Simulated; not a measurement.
Input:

```
CELL_PARAMETERS angstrom
      4.02436     0.01328     0.00000
      0.01328     4.02436     0.00000
      0.00000     0.00000     4.02436
ATOMIC_POSITIONS crystal
  K  0.00000 0.00000 0.00000
  Ta 0.50000 0.50000 0.50000
  O  0.50000 0.00000 0.50000
  O  0.00000 0.50000 0.50000
  O  0.50000 0.50000 0.00000
```

No spin polarisation.

Calculations: PBE/PAW, no spin-orbit coupling. Settings: 8×8×8 k-points, 0.05 eV Fermi–Dirac smearing.

Question: Estimate the gap character.

Answer: Indirect, T → Γ.

Question: What stress (xx, yy, zz, yz, xz, xy; compression positive) does the calculation give?

Answer: (0.01, 0.01, 0.01, 0.00, 0.00, -0.65) GPa.

Question: What smallest direct gap does the calculation give?

Answer: 2.76 eV.

Question: What is the computed space group?

Answer: Cmmm (No. 65).

Spin-orbit coupling, missing from the scalar runs, can matter with Ta. The cells carry an imposed strain or load. No phonon test of stability was made. The cell was made from KTaO3 in the cubic perovskite structure (space group Pm-3m, No. 221) by this change: tensor shear ε_xy = +0.33 %.
